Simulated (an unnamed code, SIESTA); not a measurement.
Code comparison for Rb₃Ba (I4/mmm, 4 atoms in the cell)

Relaxation of cell and atoms.

```yaml
crystal:
  lattice:
    - [-3.38259, 3.38259, 7.39567]
    - [3.38259, -3.38259, 7.39567]
    - [3.38259, 3.38259, -7.39567]
  atoms:
    - { symbol: Rb, position: [0.75000, 0.25000, 0.50000] }
    - { symbol: Rb, position: [0.25000, 0.75000, 0.50000] }
    - { symbol: Rb, position: [0.50000, 0.50000, 0.00000] }
    - { symbol: Ba, position: [0.00000, 0.00000, 0.00000] }
```

Shared settings, as the unnamed code writes them: kpoints.mp_grid.grid = 5 5 5; scf.occupations.method = fermi_dirac; scf.occupations.width = 0.1 eV. Potentials and cutoffs stand in the table.

```json
[
 {"code": "SIESTA", "model": "GGA PBEsol, numerical atomic orbitals DZP, PseudoDojo PBEsol standard norm-conserving potentials (rewritten from UPF to PSML)", "final volume (Å³/atom)": "89.58", "cutoff": "grid 400 Ry"},
 {"code": "unnamed code", "model": "PBEsol, PAW files made with PBE", "final volume (Å³/atom)": "78.22", "cutoff": "default"}
]
```

The spread over the programs that give each value: final volume within 11.36 Å³/atom.

SIESTA uses small atom-centred bases, whose incompleteness enters pressures, forces and empty levels differently from a plane-wave cutoff. Here its basis has only 36 functions for the four atoms, semicore shells included. So large a gap in volume at one functional most likely comes from that basis, and SIESTA's volume shouldn't be read as the converged PBEsol one. The programs treat the finite-basis stress differently while the cell relaxes: the unnamed code adds an estimate of it.

The starting cell comes from a database of computed structures (which also holds hypothetical and non-ambient phases and stackings), without a prior relaxation at this level. Its lattice was rescaled by a random factor within 2.5 % of one.

Keys are those of the unnamed code.
